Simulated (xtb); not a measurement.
xtb 6.7.1, GFN2-xTB: Cr(acac)2(k2OAc), charge 0, multiplicity 4, 36 atoms. The geometry is a generated start, not checked to be a minimum at this level.

```yaml
method: GFN2-xTB
"--acc": 1 (default)
"--etemp (K)": 300 (default)
detailed input (--input): "none: ANC optimiser, Lindh (1995) Hessian, microcycle=20, maxdispl=1.0, hlow=0.01 (default)"
basis_functions: 99
valence_electrons: 107
```

Charge 0 and multiplicity 4 are set for this test and not shown to be the ground state. GFN-xTB has no spin term: --uhf 3 sets the occupations alone.

The structure is relaxed from this start with --opt LEVEL for the levels crude, sloppy, loose, lax, normal, tight, vtight, extreme, once each. Up to the end of the extreme run atoms move by at most 0.89 Å along an axis.

Q: Which level is enough to come within 20 meV of the tightest end point?

A: normal: 55 cycles against 92, ending 1.4 meV above.

```json
[
 {"level": "crude", "cycles": "1", "energy above the extreme run (meV)": "39", "gradient norm (eV/Å)": "0.11"},
 {"level": "sloppy", "cycles": "1", "energy above the extreme run (meV)": "39", "gradient norm (eV/Å)": "0.11"},
 {"level": "loose", "cycles": "1", "energy above the extreme run (meV)": "39", "gradient norm (eV/Å)": "0.11"},
 {"level": "lax", "cycles": "1", "energy above the extreme run (meV)": "39", "gradient norm (eV/Å)": "0.11"},
 {"level": "normal", "cycles": "55", "energy above the extreme run (meV)": "1.4", "gradient norm (eV/Å)": "0.025"},
 {"level": "tight", "cycles": "68", "energy above the extreme run (meV)": "0.20", "gradient norm (eV/Å)": "0.010"},
 {"level": "vtight", "cycles": "85", "energy above the extreme run (meV)": "under 0.01", "gradient norm (eV/Å)": "0.0018"},
 {"level": "extreme", "cycles": "92", "energy above the extreme run (meV)": "—", "gradient norm (eV/Å)": "0.0026"}
]
```
